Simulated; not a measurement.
```
CELL_PARAMETERS angstrom
     -0.11143     4.73359     4.41170
      5.08531    -0.42942     4.73861
      4.82217     4.80613    -0.17634
ATOMIC_POSITIONS crystal
  C  0.96650 0.14607 0.87898
  Si 0.96145 0.02619 0.50728
  Si 0.04208 0.46671 0.04259
  C  0.13566 0.39392 0.44112
  Si 0.50781 0.01052 0.96591
  Si 0.46871 0.04422 0.50935
  C  0.47217 0.50284 0.04462
  Si 0.51147 0.45297 0.54253
  Si 0.09446 0.09765 0.09076
  C  0.09634 0.17403 0.61633
  C  0.21727 0.47568 0.19427
  Ge 0.05195 0.61310 0.63503
  Si 0.63985 0.19165 0.07734
  C  0.61359 0.13781 0.62766
  Si 0.61898 0.62078 0.13733
  Ge 0.60172 0.64586 0.68891
```

Methods: PBE (plane waves to 420 eV, PAW); HSE06 (plane waves to 420 eV, PAW). Geometries and values that name no level are of the first. No spin–orbit coupling; PBE gaps are too small against experiment. Its k-point mesh 4×4×4, Fermi–Dirac width 0.01 eV. HSE06 ran on meshes of its own (3×3×3); its edges and gaps are taken over the mesh and over extra points off it, mostly where PBE has its edges.

**Question.** Give the composition and order of this alloy cell, and its volume, bond lengths and gap.

**Answer.** A 16-atom cell of (Si,Ge,C) started in the diamond structure, site fractions Si 0.500, Ge 0.125, C 0.375, short-range order 0.00 among the nearest mixed sites (0 is random, a negative value favours unlike neighbours), space group P1 at the end, its cell sheared by up to 6° against the end member's. Only the four commonest kinds of bond are listed; the cell has a few C–Ge bonds too.
```
Property                                                                                                                                                                                                                  Result
----------------------------------------------  --------------------------------------------------------------------------------------------------------------------------------------------------------------------------------
volume per atom                                                                                                                                                                                                         14.49 Å³
C–Si bonds                                                                                                                                                                          1.936 Å on average, from 1.836 to 2.105 (11)
Si–Si bonds                                                                                                                                                                          2.347 Å on average, from 2.277 to 2.437 (8)
Ge–Si bonds                                                                                                                                                                          2.463 Å on average, from 2.359 to 2.571 (5)
C–C bonds                                                                                                                                                                            1.471 Å on average, from 1.392 to 1.516 (4)
check of the structure type                     not passed: over a tenth of the atoms count other neighbours than the ideal type within 1.2 times their shortest bond (scaled by covalent radii), so no mixing enthalpy is given
PBE gap over the mesh and listed points off it                                                                                                                                                               closed or nearly so
HSE06 gap (3×3×3 mesh)                                                                                                                                                                                                    closed
```
